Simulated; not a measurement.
# AlN, response to strain

Take AlN in the zinc blende structure (space group F-43m, No. 216) as the base.

```xyz
2
Lattice="0.0000 2.1889 2.1889 2.1889 0.0000 2.1889 2.1889 2.1889 0.0000" Properties=species:S:1:pos:R:3 pbc="T T T"
Al     0.0000     0.0000     0.0000
N      1.0944     1.0944     1.0944
```

Cartesian axes are those of the cell as printed.

Strains are applied to the cell and any free atomic positions relax; under biaxial strain the out-of-plane vector relaxes too.

Calculations: DFT with PBEsol, PAW potentials and a 420 eV plane-wave cutoff, no SOC.

```csv
"biaxial strain, plane normal [111], relaxed out of plane (%)",out-of-plane strain (%)
-2.5,0.94
-2.08,?
-1.67,0.62
-1.25,0.46
-0.83,0.31
-0.42,0.16
0,0.00
```

**Question.** Fit ε⊥ = −νε + γε² (strains in %) to the rows shown and predict the withheld row.

**Answer.** Least squares on the printed values gives ν = 0.37 (the biaxial Poisson response) and γ = 0.003 (largest residual 0.01 %); this predicts 0.78 %, and the run gives 0.78 %, in agreement.

No phonon test of stability was made. This is not the structure that AlN has at room temperature and ambient pressure.
